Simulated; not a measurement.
## zinc-blende InAs: the defect Be interstitial

Computed with PBE, PAW (plane waves to 420 eV). Details: 64-site cell; 2×2×2 shifted k-points; start: void with 4As nearest; no spin–orbit coupling; the functional closes the host's gap; not converged in cell size.

Neighbours after relaxation, in Å: of the Be atom: As 2.51, As 2.51, As 2.51, As 2.51.

The name describes the start; the neighbours show where the atoms ended.

```tsv
charge	moment (μB)	largest move off a lattice site (Å)
0	not spin-polarised	0.17
```

Other sites, such as the void with 4In nearest, aren't compared here, so this needn't be the lowest one.
